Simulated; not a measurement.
# Response to strain in BaTiO3

The parent structure is BaTiO3 (space group P4mm, No. 99; a = 3.955 Å, c = 4.044 Å). Axes: x, y, z lie along a, b, c of the conventional cell.

Strains are applied to the cell and any free atomic positions relax; under biaxial strain the out-of-plane vector relaxes too; under stress the whole cell relaxes.

All numbers come from DFT with PBEsol, PAW potentials and a 420 eV plane-wave cutoff, no spin-orbit coupling.

Notes on the quantities. energy relative to the base: free energy F; pressure: mean of the normal stresses, compression positive.

```csv
change,band gap,energy relative to the base,pressure,volume per atom,gap character
base,1.85 eV,0 meV/atom,0.00 GPa,12.65 Å³,"indirect, A → Γ"
"biaxial strain −2.04 %, plane normal [001], relaxed out of plane",1.89 eV,+10 meV/atom,4.10 GPa,12.54 Å³,"indirect, A → Γ"
"biaxial strain −1.40 %, plane normal [001], relaxed out of plane",1.88 eV,+4.8 meV/atom,2.85 GPa,12.56 Å³,"indirect, A → Γ"
"biaxial strain −1.04 %, plane normal [001], relaxed out of plane",1.87 eV,+2.6 meV/atom,2.12 GPa,12.58 Å³,"indirect, A → Γ"
isotropic strain −3.56 %,1.92 eV,+79 meV/atom,22.03 GPa,11.35 Å³,direct at Γ
isotropic strain −2.90 %,1.96 eV,+51 meV/atom,16.84 GPa,11.59 Å³,"indirect, A → Γ"
tensor shear ε_yz = −2.49 %,2.01 eV,+9.6 meV/atom,1.01 GPa,12.65 Å³,"indirect, E → Γ"
"uniaxial stress, 8 GPa compression along z",1.76 eV,+11 meV/atom,–,12.36 Å³,"indirect, A → Γ"
```

Under 8 GPa along z the polar distortion vanishes and the cell relaxes to nonpolar P4/mmm; at −3.56 % isotropic strain it is almost gone (Ti–O along z 1.94 and 1.96 Å). All cells but the sheared one, the base included, kept the fourfold axis, so polar displacements in the plane were not tried there, although the low-temperature phase of BaTiO3 is rhombohedral. In the sheared cell Ti also moves off-centre along y, so that row mixes shear with a turn of the polarisation. Stability under load was not tested beyond the relaxation. All final runs are without spin polarisation. k-point labels follow each cell's own Brillouin zone.
